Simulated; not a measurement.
**CdTe, response to strain**

The parent structure is CdTe in the zinc blende structure (space group F-43m, No. 216; a = 6.409 Å). Axes: x, y, z lie along the cube axes.

Strains are applied to the cell and any free atomic positions relax; under biaxial strain the out-of-plane vector relaxes too.

Method: LDA, spin-orbit coupling left out.

Candidates:
(a) biaxial strain +0.50 %, plane normal [001], relaxed out of plane
(b) biaxial strain −1.00 %, plane normal [001], relaxed out of plane
(c) biaxial strain +3.00 %, plane normal [001], relaxed out of plane
(d) biaxial strain −0.50 %, plane normal [001], relaxed out of plane
(e) biaxial strain −3.00 %, plane normal [001], relaxed out of plane

Problem. Order them by out-of-plane strain, lowest first.

Solution. (c) biaxial strain +3.00 %, plane normal [001], relaxed out of plane (-4.24 %), (a) biaxial strain +0.50 %, plane normal [001], relaxed out of plane (-0.68 %), (d) biaxial strain −0.50 %, plane normal [001], relaxed out of plane (+0.70 %), (b) biaxial strain −1.00 %, plane normal [001], relaxed out of plane (+1.36 %), (e) biaxial strain −3.00 %, plane normal [001], relaxed out of plane (+4.02 %)

Stability against distortions was not tested.
